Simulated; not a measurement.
CaO: response to strain

Start from CaO in the rock salt structure (space group Fm-3m, No. 225; a = 4.831 Å). Axes: x, y, z lie along the cube axes.

Strains are applied to the cell and any free atomic positions relax; under biaxial strain the out-of-plane vector relaxes too.

The values are results of DFT with PBE, PAW potentials and a 420 eV plane-wave cutoff, spin-orbit coupling left out, not measurements.

Notes on the quantities. pressure: mean of the normal stresses, compression positive.

```json
[
 {"variant": "base", "band gap": "3.66 eV", "electron mass": "1.4 mₑ along k, 0.44 mₑ across (at X)", "pressure": "0.00 GPa"},
 {"variant": "biaxial strain −2.50 %, plane normal [111], relaxed out of plane", "band gap": "3.59 eV", "electron mass": "1.4 mₑ along k, 0.43 mₑ across (at X)", "pressure": "4.22 GPa"},
 {"variant": "biaxial strain −2.08 %, plane normal [111], relaxed out of plane", "band gap": "3.60 eV", "electron mass": "1.4 mₑ along k, 0.43 mₑ across (at X)", "pressure": "3.46 GPa"},
 {"variant": "biaxial strain −1.25 %, plane normal [111], relaxed out of plane", "band gap": "3.63 eV", "electron mass": "1.4 mₑ along k, 0.44 mₑ across (at X)", "pressure": "2.02 GPa"},
 {"variant": "biaxial strain −0.83 %, plane normal [111], relaxed out of plane", "band gap": "3.64 eV", "electron mass": "1.4 mₑ along k, 0.44 mₑ across (at X)", "pressure": "1.32 GPa"},
 {"variant": "biaxial strain +0.42 %, plane normal [111], relaxed out of plane", "band gap": "3.64 eV", "electron mass": "1.4 mₑ along k, 0.44 mₑ across (at X)", "pressure": "-0.64 GPa"},
 {"variant": "biaxial strain +0.83 %, plane normal [111], relaxed out of plane", "band gap": "3.63 eV", "electron mass": "1.4 mₑ along k, 0.45 mₑ across (at X)", "pressure": "-1.25 GPa"},
 {"variant": "biaxial strain +1.25 %, plane normal [111], relaxed out of plane", "band gap": "3.62 eV", "electron mass": "1.4 mₑ along k, 0.45 mₑ across (at X)", "pressure": "-1.85 GPa"},
 {"variant": "biaxial strain +2.08 %, plane normal [111], relaxed out of plane", "band gap": "3.59 eV", "electron mass": "1.4 mₑ along k, 0.45 mₑ across (at X)", "pressure": "-3.00 GPa"},
 {"variant": "biaxial strain +2.50 %, plane normal [111], relaxed out of plane", "band gap": "?", "electron mass": "1.4 mₑ along k, 0.45 mₑ across (at X)", "pressure": "?"}
]
```

Some entries are withheld; estimate them.


- biaxial strain +2.50 %, plane normal [111], relaxed out of plane, band gap: 3.57 eV
- biaxial strain +2.50 %, plane normal [111], relaxed out of plane, pressure: -3.55 GPa

Effective masses come from finite differences of ±0.01 Å⁻¹. Along k means along the line from Γ to the band edge. Stability against distortions was not tested.
